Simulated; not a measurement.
# What S on a Cd site (antisite) does to CdS

Consider a 24-atom supercell of CdS in the wurtzite structure (space group P6_3mc, No. 186; a = 4.123 Å, c = 6.711 Å) at its relaxed geometry.

The change: one Cd atom is replaced by S, atoms relaxed at fixed cell.

Level of theory: PBEsol, spin-orbit coupling left out. Settings: 3×3×4 k-points, 0.01 eV Fermi–Dirac smearing.

```tsv
quantity	base	changed	shift
pressure	0.0 GPa	-0.3 GPa	-0.3 GPa
gap of the supercell	1.09 eV	0.97 eV	-0.12 eV
total moment of the cell	–	0.0 μB	–
energy gained by relaxation	–	1.37 eV	–
largest displacement of a host atom from its site in the perfect cell	–	1.14 Å	–
```

Cost of the whole job for the changed cell (relaxation, final SCF and bands): very roughly 60 core-minutes.

The cell is small, so the values are those of an ordered compound at a high defect concentration; dilute-limit values will differ. The added S atom started on the Cd site and moved off it to bond with two S neighbours, both at 2.11 Å; no symmetry held it in place (space group P1). The starting moment died away. The defect cell was run with spin polarisation and ends non-magnetic, with 0.0 μB.
